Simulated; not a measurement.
Start from EuO in the rock salt structure (space group Fm-3m, No. 225; ferromagnetic).

```
CELL_PARAMETERS angstrom
      0.00000     2.52344     2.52344
      2.52344     0.00000     2.52344
      2.52344     2.52344     0.00000
ATOMIC_POSITIONS crystal
  O  0.00000 0.00000 0.00000
  Eu 0.50000 0.50000 0.50000
```

Cartesian axes are those of the cell as printed.

All numbers come from r2SCAN (PAW, scalar-relativistic without spin-orbit coupling).

For the base:

```
Quantity                              Result
-----------------------------  -------------
Magnetic state                 ferromagnetic
Largest site moment                  6.65 μB
Shortest interatomic distance        2.523 Å
```

One thing is altered: a free-standing slab of 3 layers (6 atoms, 2 a layer) is cut normal to the z axis, with 15 Å of vacuum and the in-plane cell held at bulk.

Q: What happens to the change of the spacing d12 from its bulk value of 2.523 Å, excess energy per area of both faces, magnetic state, largest site moment and shortest interatomic distance?

A: The change of the spacing d12 from its bulk value of 2.523 Å is -1.8 %; the excess energy per area of both faces (slab less bulk energy over the cell's area: twice a surface energy) amounts to 1.4 J/m² (uncertain by up to 0.08 J/m²); the magnetic state is still ferromagnetic; the largest site moment hardly moves (6.65 μB against 6.69 μB); the shortest interatomic distance decreases by 0.1216 Å to 2.402 Å.

The magnetic state is the one reached from the starting moments; the real material's order can differ, and small cells can't hold many antiferromagnetic ones. The state of the 4f shell was not checked for lower solutions. Slab and bulk use different k-meshes, which limits the precision of the excess energy. Whether these cells are dynamically stable was not tested. No Hubbard U is applied, and correlation can decide whether such a compound is a metal.
